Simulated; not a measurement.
```xyz
48
Lattice="3.8939 0.0000 0.0000 0.0000 7.7878 0.0000 0.0000 0.0000 32.8188" Properties=species:S:1:pos:R:3 pbc="T T T"
P      1.9469     0.0000    32.8776
Si     1.9469     3.8939     0.0091
Si     1.9469     1.9409     1.3741
Si     1.9469     5.8469     1.3741
Si     0.0000     1.9061     2.7297
Si     0.0000     5.8817     2.7297
Si     0.0000     0.0000     4.1284
Si     0.0000     3.8939     4.0445
Si     1.9469     0.0000     5.4764
Si     1.9469     3.8939     5.4123
Si     1.9469     1.9651     6.8017
Si     1.9469     5.8227     6.8017
Si     0.0000     1.9648     8.1591
Si     0.0000     5.8230     8.1591
Si     0.0000     0.0000     9.4897
Si     0.0000     3.8939     9.5408
Si     1.9469     0.0000    10.8440
Si     1.9469     3.8939    10.9037
Si     1.9469     1.9177    12.2299
Si     1.9469     5.8701    12.2299
Si     0.0000     1.9493    13.5853
Si     0.0000     5.8384    13.5853
Si     0.0000     0.0000    14.9465
Si     0.0000     3.8939    14.9253
P      1.9469     0.0000    16.2910
Si     1.9469     3.8939    16.2451
Ga     1.9469     1.9846    17.6761
Ga     1.9469     5.8032    17.6761
P      0.0000     1.9105    19.0567
P      0.0000     5.8773    19.0567
Ga     0.0000     0.0000    20.4641
Ga     0.0000     3.8939    20.3978
P      1.9469     0.0000    21.8350
P      1.9469     3.8939    21.7849
Ga     1.9469     1.9605    23.1821
Ga     1.9469     5.8273    23.1821
P      0.0000     1.9605    24.5615
P      0.0000     5.8273    24.5615
Ga     0.0000     0.0000    25.9135
Ga     0.0000     3.8939    25.9532
P      1.9469     0.0000    27.2888
P      1.9469     3.8939    27.3381
Ga     1.9469     1.9236    28.6853
Ga     1.9469     5.8642    28.6853
P      0.0000     1.9463    30.0683
P      0.0000     5.8415    30.0683
Ga     0.0000     0.0000    31.4276
Ga     0.0000     3.8939    31.4497
```

Methods: PBE (plane waves to 420 eV, PAW); r2SCAN (plane waves to 500 eV, PAW). Geometries and values that name no level are of the first. Scalar-relativistic, without spin–orbit coupling; PBE gaps are too small against experiment. Its k-point mesh 6×3×1, Fermi–Dirac width 0.01 eV.

Q: This cell holds two materials in layers. Name them, and give its gap.

A: A (001) superlattice of 6 double layers of Si and 6 of GaP (Si in the diamond type, GaP in the zinc blende type), in-plane lattice that of GaP; at each interface one plane holds Si and P half and half, in a 1x2 pattern; the cell holds P12Si24Ga12.
* **strain of bulk Si held on this lattice, in plane and along the normal**: +0.67 %, then -0.52 %
* **PBE gap of the superlattice over the mesh and listed points off it**: under 0.05 eV, a closing that PBE's small gaps can cause
* **slope of the mean potential energy in Si**: +1.2 MV/cm × e
* **slope of the mean potential energy in GaP**: -1.4 MV/cm × e
* **r2SCAN gap of the superlattice over the mesh and listed points off it**: under 0.05 eV
